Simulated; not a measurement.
Take ZnGeP₂ in the chalcopyrite structure (space group I-42d, No. 122; a = 5.424 Å, c = 10.710 Å) as the base. Axes: x, y, z lie along a, b, c of the conventional cell.

Method: PBEsol, PAW, 420 eV (spin-orbit coupling left out).

The change: the cell is stretched by 2.25 % along x with no lateral relaxation; the atoms relax in the strained cell.

**Question.** Predict the stress tensor and what it implies for the stiffness.

**Answer.** Stress of the strained cell less that of the base (GPa, compression positive):
```
  -2.85    0.00    0.00
   0.00   -1.22    0.00
   0.00    0.00   -1.24
```

Then −Δσ_ii/ε with ε = 0.0225 gives secant stiffness values (nonlinear terms included at this strain): C11 ≈ 127 GPa, C12 ≈ 54 GPa and C13 ≈ 55 GPa.

No phonon test of stability was made.
